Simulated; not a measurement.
Formation energy of the localised charge states of B on the Si site + O vacancy in alpha quartz (start: the Si site; O 1.63 Å away; 243-site cell, Γ-point sampling) against the Fermi level, O-rich (Δμ(O) = 0.00 eV, Δμ(Si) = -8.33 eV, Δμ(B) = -5.92 eV, bounded by B2O3 (P3_121); only phases computed here count, gases as isolated molecules at 0 K). These are PBE, PAW (plane waves to 420 eV) values and carry that method's errors.

Charges with a result: +1, 0. Others weren't obtained, and one of them could lie lower, also by skipping a charge.

Details: 243-site cell; Γ-point k-points; host gap 5.68 eV; charged states image-corrected; energies good to tenths of an eV; flagged in the runs: a host whose relaxation on this sampling wasn't shown to rest, a strain field that reaches the edge of the cell, zone-centre sampling.

```csv
E_F − E_VBM (eV),q = +1,q = 0
0.00,0.98,4.61
0.71,1.69,4.61
1.42,2.40,4.61
2.13,3.11,4.61
2.84,3.82,4.61
3.55,4.53,4.61
4.26,5.24,4.61
4.97,5.95,4.61
5.68,6.66,4.61
```

Crossings of the lowest lines: (+1/0) at 3.63 eV.
